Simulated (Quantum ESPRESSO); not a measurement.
# Converging the k-point mesh: Be (P-3m1, 2 atoms in the cell)

```
CELL_PARAMETERS angstrom
      1.13928    -1.97328     0.00000
      1.13928     1.97328     0.00000
      0.00000     0.00000     3.56210
ATOMIC_POSITIONS crystal
  Be 0.33333 0.66667 0.26404
  Be 0.66667 0.33333 0.75000
```

Method of the run: PBE, PSlibrary PAW (PBE) pseudopotentials (plane waves; Quantum ESPRESSO 7.5).

Base settings: ecutwfc = 40 Ry; ecutrho = 240 Ry; occupations = smearing; smearing = fermi-dirac; degauss = 0.0073499 Ry; potentials = {Be: Be.pbe-n-kjpaw_psl.1.0.0.UPF}; K_POINTS = automatic 16 16 9 0 0 0; conv_thr = 1e-10 Ry; mixing_beta = 0.4.

The second cell is the first with its lattice scaled by 0.98.

Only quantities that move along the ladder and can be compared are tabulated.

The count of work is k-points × plane waves × bands × iterations; it is no time. Core times come from one kind of shared machine, to one figure; runs under 30 s give none.

The starting cell has typed, rounded lattice constants, without a prior relaxation at this level. Its lattice was rescaled by up to half a per cent. One atom was moved a little off its site on purpose.

Steps (K_POINTS): automatic 3 3 2 0 0 0; automatic 4 4 2 0 0 0; automatic 4 4 3 0 0 0; automatic 5 5 3 0 0 0; automatic 6 6 3 0 0 0; automatic 6 6 4 0 0 0; automatic 7 7 4 0 0 0; automatic 8 8 5 0 0 0; automatic 9 9 5 0 0 0; automatic 10 10 6 0 0 0; automatic 12 12 7 0 0 0; automatic 14 14 8 0 0 0; automatic 16 16 9 0 0 0; automatic 19 19 11 0 0 0; automatic 24 24 13 0 0 0; automatic 29 29 16 0 0 0; automatic 44 44 25 0 0 0.

**Question.** What is the coarsest K_POINTS that holds the energy of the compressed cell less the first within 0.2 meV/atom of the last step, with all finer ones?

**Answer.** automatic 14 14 8 0 0 0, at 0.035 of the last step's count of work; the step before is off by 0.24 meV/atom.

**Question.** What is the coarsest K_POINTS that holds the pressure within 0.2 GPa of the last step, with all finer ones?

**Answer.** automatic 12 12 7 0 0 0, at 0.021 of the last step's count of work; the step before is off by 0.23 GPa.

**Question.** What is the coarsest K_POINTS that holds the forces within 0.005 eV/Å of the last step, with all finer ones?

**Answer.** automatic 12 12 7 0 0 0, at 0.021 of the last step's count of work; the step before is off by 0.006 eV/Å.

```tsv
K_POINTS	free energy less the last step's (meV/atom)	energy of the compressed cell less the first (meV/atom)	pressure (GPa)	largest difference of a force vector from the last step's (eV/Å)	count of work / last	core time / last (rough)
automatic 3 3 2 0 0 0	632.73	35.94	7.87	0.021	0.0014	–
automatic 4 4 2 0 0 0	227.18	13.12	0.70	0.004	0.0019	–
automatic 4 4 3 0 0 0	73.78	8.83	-0.74	0.012	0.0020	–
automatic 5 5 3 0 0 0	14.27	6.66	-1.56	0.015	0.0025	–
automatic 6 6 3 0 0 0	53.09	8.03	-1.12	0.025	0.0035	–
automatic 6 6 4 0 0 0	28.52	7.64	-1.25	0.009	0.0050	–
automatic 7 7 4 0 0 0	51.57	8.77	-0.88	0.009	0.0053	–
automatic 8 8 5 0 0 0	6.61	6.50	-1.61	0.008	0.0075	–
automatic 9 9 5 0 0 0	-5.85	6.19	-1.71	0.009	0.019	–
automatic 10 10 6 0 0 0	11.76	7.21	-1.38	0.006	0.017	–
automatic 12 12 7 0 0 0	-4.18	6.24	-1.70	0.003	0.021	–
automatic 14 14 8 0 0 0	4.48	6.54	-1.59	0.000	0.035	–
automatic 16 16 9 0 0 0	-1.88	6.47	-1.62	0.000	0.049	–
automatic 19 19 11 0 0 0	-1.36	6.39	-1.64	0.000	0.089	–
automatic 24 24 13 0 0 0	0.69	6.54	-1.59	0.000	0.15	0.2
automatic 29 29 16 0 0 0	0.01	6.44	-1.63	0.000	0.26	0.4
automatic 44 44 25 0 0 0	0.00	6.48	-1.61	0.000	1.0	1
```

The energy difference between the two cells stays within 1 meV/atom of the last step's from automatic 8 8 5 0 0 0 on, the total only from automatic 24 24 13 0 0 0 on: much of the error is common to both cells and cancels.
